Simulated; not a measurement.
Start of a relaxation of Pt 6H (hchhhc) (a stacking that need not occur in nature):

```
CELL_PARAMETERS angstrom
      2.80865     0.00000     0.00000
     -1.40432     2.43236     0.00000
      0.00000     0.00000    13.75950
ATOMIC_POSITIONS crystal
  Pt 0.00000 0.00000 0.00000
  Pt 0.66667 0.33333 0.16667
  Pt 0.33333 0.66667 0.33333
  Pt 0.66667 0.33333 0.50000
  Pt 0.33333 0.66667 0.66667
  Pt 0.66667 0.33333 0.83333
```

Method: PBE (plane waves to 420 eV, PAW). Scalar-relativistic, without spin–orbit coupling. Its k-point mesh 27×27×8, Fermi–Dirac width 0.1 eV.

Held fixed: nothing of the cell; free forces relaxed under 0.01 eV/Å.

Task: What does it relax into, and how much energy is released?

Result: The energy falls by 0.032 eV, and the end has space group P-6m2, which the start had and the run cannot lower.

```
CELL_PARAMETERS angstrom
      2.78316     0.00000     0.00000
     -1.39158     2.41029     0.00000
      0.00000     0.00000    14.06921
ATOMIC_POSITIONS crystal
  Pt 0.00000 0.00000 0.00000
  Pt 0.66667 0.33333 0.16595
  Pt 0.33333 0.66667 0.33195
  Pt 0.66667 0.33333 0.50000
  Pt 0.33333 0.66667 0.66805
  Pt 0.66667 0.33333 0.83405
```
